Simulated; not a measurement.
Ti3Al, response to strain

The reference is Ti3Al (space group P6_3/mmc, No. 194; a = 5.7553 Å, c = 4.6546 Å). Axes: x lies along a and z along c of the hexagonal cell.

Strains are applied to the cell and any free atomic positions relax; under biaxial strain the out-of-plane vector relaxes too; under stress the whole cell relaxes.

Levels (PAW, earlier PAW set): PBE (420 eV, without spin-orbit coupling); r2SCAN (500 eV, no spin-orbit coupling).

The base cell above is that of PBE; each level relaxes its own structures.

Notes on the quantities. energy relative to the base: free energy F.

```csv
case,"energy relative to the base, PBE","energy relative to the base, r2SCAN"
"biaxial strain +0.48 %, plane normal [001], relaxed out of plane",+0.6 meV/atom,+0.6 meV/atom
"biaxial strain +0.71 %, plane normal [001], relaxed out of plane",+1.2 meV/atom,+1.3 meV/atom
"biaxial strain +2.13 %, plane normal [001], relaxed out of plane",+10 meV/atom,+11 meV/atom
"biaxial strain +2.51 %, plane normal [001], relaxed out of plane",+14 meV/atom,+15 meV/atom
"biaxial strain +3.09 %, plane normal [001], relaxed out of plane",+21 meV/atom,+23 meV/atom
isotropic strain −2.87 %,+48 meV/atom,+50 meV/atom
uniaxial strain ε_yy = −4.87 %,+26 meV/atom,+27 meV/atom
"uniaxial stress, 8 GPa compression along z",+19 meV/atom,+16 meV/atom
```

The two levels differ by at most about 3.2 meV/atom. They put the cases in the same order.

Stability under load was not tested beyond the relaxation. The final runs are not spin-polarised.
